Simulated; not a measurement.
The starting structures come from a database of crystals and need not be the phases stable at ambient conditions.

Here is the system:

```yaml
crystal:
  lattice:
    - [3.99359, 0.00000, 0.00000]
    - [0.00000, 6.58611, 0.00000]
    - [1.99680, 0.00000, 3.45855]
  atoms:
    - { symbol: Ga, position: [0.33333, 0.00002, 0.33333] }
    - { symbol: Ga, position: [0.66667, 0.50002, 0.66667] }
    - { symbol: As, position: [0.33333, 0.62598, 0.33333] }
    - { symbol: As, position: [0.66667, 0.12598, 0.66667] }
```

Space group of this cell: P6_3mc, wurtzite. The cell is taken as given.

Computed with r2SCAN (plane waves, PAW).

The current runs along the normal of the first two printed vectors; no spin-orbit coupling. Scaled by the factor s: the length along the current (ions clamped). Meshes 10×6×10 and 8×6 across the current in all rows.

```tsv
s	mean pressure (GPa)	slowest mid-gap decay constant κ (1/Å)
0.97	2.5	0.069
1.00	0.0	0.058
1.03	-1.9	?
```

Q: Take the slope of the slowest mid-gap decay constant κ against ln s from the two given rows, extrapolate to s = 1.03, and say what the run there gives.

A: Slope = (0.069 − 0.058) / ln 0.97 = -0.361 1/Å. The line gives 0.058 + (-0.361) × ln 1.03 = 0.047 1/Å. The run gives 0.049 1/Å, slightly above the line; the difference is about as large as the rounding of the given values allows.
